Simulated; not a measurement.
The parent structure is ZnO in the wurtzite structure (space group P6_3mc, No. 186; a = 3.280 Å, c = 5.293 Å). Axes: x lies along a and z along c of the hexagonal cell.

(Cell as relaxed with PBE.)

Levels (PAW): PBE (420 eV, scalar-relativistic without spin-orbit coupling); r2SCAN (500 eV, scalar-relativistic without spin-orbit coupling).

Each level relaxes its own structure.

```csv
base,PBE,r2SCAN
volume per atom,12.33 Å³,11.81 Å³
lattice parameter a,3.280 Å,3.235 Å
band gap,0.74 eV,1.24 eV
```

Modification: tensor shear ε_xz = −2.23 % (engineering shear γ = -0.0446), atoms relaxed at fixed cell.

```tsv
quantity	PBE	r2SCAN
shortest interatomic distance	1.997 Å	?
stress (xx, yy, zz, yz, xz, xy; compression positive)	(-0.14, -0.02, 0.01, 0.00, 1.66, 0.00) GPa	?
largest internal atomic displacement	0.013 Å	?
```

Q: Predict the r2SCAN column.

A: 
- shortest interatomic distance, r2SCAN: 1.970 Å
- stress (xx, yy, zz, yz, xz, xy; compression positive), r2SCAN: (-0.17, -0.03, 0.02, 0.00, 1.70, 0.00) GPa
- largest internal atomic displacement, r2SCAN: 0.014 Å

PBE's shortest interatomic distance lies 0.027 Å above r2SCAN's (1.4 %). Neither level is exact; r2SCAN is the comparison here, not a measurement.

The cells carry an imposed strain or load. No phonon test of stability was made.
